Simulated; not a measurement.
A bare Co wire along [11-20], 19 atoms a period, relaxed period 2.436 Å, atoms relaxed at each strain.

```
strain  energy (meV a period)  axial force (nN)
------  ---------------------  ----------------
-0.015                  +46.5             -4.23
+0.015                  +40.4             +3.42
```

Level of theory: PBE (plane waves to 420 eV, PAW). Mesh 1×1×26. Collinear spin, started with parallel moments, and moments remain. Periodic along z alone, with about 11 Å of vacuum beside it. An idealised model, cut from the bulk lattice. It keeps the symmetry and period of its start, so it need not be a minimum against all distortions. No Hubbard term is applied. Fermi–Dirac width 0.05 eV. Buckling under compression is shut out by symmetry and the short period. Energies are free energies at a Fermi–Dirac width of 0.05 eV, from the unstrained cell.

Largest distance between nuclei across the axis 8.9 Å.

### Question
Work out the axial stiffness dF/dε in two ways, and what it means for a modulus.

### Answer
From the forces: (+3.42 − (-4.23))/0.030 = 255 nN. From the energies: (E₊ + E₋)/(ε² c) = 0.0869 eV/(0.015² × 2.436 Å) = 158.5 eV/Å = 254 nN. The two agree to within 1 %. A modulus needs an area, which is a convention at this size: a disc as wide as the nuclei (8.9 Å) gives 410 GPa, one 2.5 Å wider 250 GPa.
